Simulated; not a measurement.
Structures of equal composition on the (113) surface of germanium: 1 pair of surface atoms bonded, H on a paired Ge at depth 0.0 Å, Cl on the other 3 dangling bonds; 1 pair of surface atoms bonded, H on a one-bond Ge at depth 0.4 Å, Cl on the other 3 dangling bonds. The slabs share one bottom face, and each structure is named by its start. These are constructed structures in small cells; real faces may alloy, dewet or reconstruct in larger ones, and not all known structures of the face are among them. Slabs of about 14 Å with all that they carry, Fermi-Dirac smearing of 0.025 eV. Bottom of the slabs: built like the top, H on every dangling bond, free. Relaxed from the named starts with such symmetry as they have, on meshes of like density; energies extrapolated to zero smearing; no spin-orbit coupling, no U. Spin-polarised runs, if any, are marked in brackets, and their order is one that fits the cell; the others ran without spin. Where a second, spin-polarised start was run, the lower counts.

The numbers are results of PBE (plane waves to 420 eV, PAW), not measurements.

### Question
Put the candidates in order of energy per 1x1 cell, lowest first, for PBE.

### Answer
1 pair of surface atoms bonded, H on a paired Ge at depth 0.0 Å, Cl on the other 3 dangling bonds (0.000 eV, gap 0.73 eV on the mesh), 1 pair of surface atoms bonded, H on a one-bond Ge at depth 0.4 Å, Cl on the other 3 dangling bonds (0.014 eV, gap 0.77 eV on the mesh)
